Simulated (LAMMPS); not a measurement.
LAMMPS 22 Jul 2025, classical MD, Tersoff (SiO.tersoff): SiO2, 20109 atoms.

task: MD, nve
potential: Tersoff, SiO.tersoff
copies of the repeat unit: 12×12×12
shape (slab and sphere leave vacuum in the box): sphere
temperature: 1500 K
steps: 600
timestep: 1 fs
neighbor skin: 2 Å
neigh_modify: every 1 delay 0 check yes
thermo: 100
processors: * * 1
newton: on (default)
atom_modify sort (bins of 2 Å where set): 1000 (default)
comm_style: brick (default)
box: 175.2 × 175.2 × 175.2 Å, the particle off centre in vacuum
start: generated ideal β-cristobalite lattice, warmed in an untimed run
compared values: energy and forces of the first step, drift over the run

Machine: one whole node, Arm Neoverse V2, 96 cores on 1 socket, no SMT, 1 L3 cache group.

Run on 64 ranks, it takes 1.6 s from launch to exit:

```bash
# ahead of the timed run: OMP_NUM_THREADS=1 mpirun -np 48 lmp -in in.warm -log none -nocite
OMP_NUM_THREADS=1 mpirun -np 64 lmp -in in.lmp -log log.lammps -nocite
```

From its output:

```
  using 1 OpenMP thread(s) per MPI task
  8 by 8 by 1 MPI processor grid
  20109 atoms
  master list distance cutoff = 4.8
  ghost atom cutoff = 4.8
Per MPI rank memory allocation (min/avg/max) = 3.027 | 3.078 | 3.26 Mbytes
92.0% CPU use with 64 MPI tasks x 1 OpenMP threads
...
Loop time of 1.32903 on 64 procs for 600 steps with 20109 atoms

Performance: 39.006 ns/day, 0.615 hours/ns, 451.458 timesteps/s, 9.078 Matom-step/s
92.0% CPU use with 64 MPI tasks x 1 OpenMP threads

MPI task timing breakdown:
Section |  min time  |  avg time  |  max time  |%varavg| %total
---------------------------------------------------------------
Pair    | 5.1847e-05 | 0.16368    | 1.2221     |  85.1 | 12.32
Neigh   | 0.00017734 | 0.0077164  | 0.055887   |  17.8 |  0.58
Comm    | 0.00080186 | 0.15852    | 1.1868     |  84.9 | 11.93
Output  | 0.00015598 | 0.010152   | 0.013481   |   5.7 |  0.76
Modify  | 7.5094e-05 | 0.0012497  | 0.0082057  |   6.7 |  0.09
Other   |            | 0.9877     |            |       | 74.32

Nlocal:        314.203 ave        2257 max           0 min
Histogram: 48 4 0 0 0 8 0 0 0 4
Nghost:        327.672 ave        2354 max           0 min
Histogram: 48 0 4 0 8 0 0 0 0 4
Neighs:              0 ave           0 max           0 min
Histogram: 64 0 0 0 0 0 0 0 0 0
FullNghs:      7083.31 ave       52239 max           0 min
Histogram: 48 4 0 0 0 8 0 0 0 4

Total # of neighbors = 453332
Ave neighs/atom = 22.543737
Neighbor list builds = 21
Dangerous builds = 0
```

Wall times, medians of two to five repeats, each run alone on the node (launch to exit). Unless noted, each process is bound to its own block of adjacent cores. The build: PyPI wheel: MPICH, OPENMP and OPT packages; another build can shift the numbers. Scratch files lie in a memory file system. A preparatory run goes ahead and isn't timed.

### Question
Read the timing block: which change would cut the largest part, on the same cores and with the result kept within 1.0 meV/atom in energy, 10 meV/Å in forces on 48 atoms, 0.20 meV an atom in drift of the total energy?

### Answer
The largest part is other (Other), 64 % of the time from launch to exit. One change that relieves it (others may too): going from processors = * * 1 to processors = 1 1 64, one of the fastest among the values tried that keep the result: 1.6 s to 0.81 s (1.9× as fast). The largest move is in other (Other): 0.99 s to 0.34 s. The slowest rank's pair time is 7.47 times the mean in the first run and 3.13 times in the second; the others wait. What the program resolved moves too: grid of ranks from 8 by 8 by 1 to 1 by 1 by 64. These two results differ by: energy equal as printed, forces on 48 atoms equal as printed, drift of the total energy equal as printed. Others tried: processors = 64 1 1 (0.81 s); processors = 8 8 1 (1.6 s); processors = 4 4 4 (1.7 s); processors = * * * (default) (1.7 s). Launch, exit and the like take 0.22 s of the 0.81 s.
